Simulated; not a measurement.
We consider MoN (P6₃mc, No. 186), described by r²SCAN (PAW).

Settings: plane-wave cutoff 560 eV, 12×12×10 k mesh (along the axes of the cell as run), Fermi–Dirac smearing 0.05 eV, no spin polarisation, scalar-relativistic PAW data made under PBE.

Computed at the level's own relaxed cell.

Question: Estimate the lattice constant a and c axis length that the calculation returns.

Answer: 
* **lattice constant a**: 5.738 Å
* **c axis length**: 5.637 Å

Note: the run has no spin polarisation, so it can have missed a magnetic state.

It cost roughly 40 core-minutes of CPU time.
